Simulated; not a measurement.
CdIn2Te4, response to strain

The reference is CdIn2Te4 (space group I-4, No. 82).

```yaml
crystal:
  lattice:
    - [-3.11691, 3.11691, 6.20999]
    - [3.11691, -3.11691, 6.20999]
    - [3.11691, 3.11691, -6.20999]
  atoms:
    - { symbol: Cd, position: [0.00000, 0.00000, 0.00000] }
    - { symbol: In, position: [0.50000, 0.50000, 0.00000] }
    - { symbol: In, position: [0.75000, 0.25000, 0.50000] }
    - { symbol: Te, position: [0.36157, 0.41904, 0.50245] }
    - { symbol: Te, position: [0.58096, 0.08341, 0.94253] }
    - { symbol: Te, position: [0.91659, 0.85912, 0.49755] }
    - { symbol: Te, position: [0.14088, 0.63843, 0.05747] }
```

Cartesian axes are those of the cell as printed.

Strains are applied to the cell and any free atomic positions relax; under biaxial strain the out-of-plane vector relaxes too.

Computed with DFT with PBEsol, PAW potentials and a 420 eV plane-wave cutoff, no spin-orbit coupling.

| biaxial strain, plane normal [001], relaxed out of plane (%) | out-of-plane strain (%) |
|---|---|
| -3 | 3.11 |
| -2.25 | 2.36 |
| -1.5 | ? |
| -0.75 | 0.82 |
| 0 | 0.00 |

Fit ε⊥ = −νε + γε² (strains in %) to the rows shown and predict the withheld row.

Least squares on the printed values gives ν = 1.10 (the biaxial Poisson response) and γ = -0.022 (largest residual 0.01 %); this predicts 1.60 %, and the run gives 1.58 %, 0.02 lower.

Whether these cells are dynamically stable was not tested.
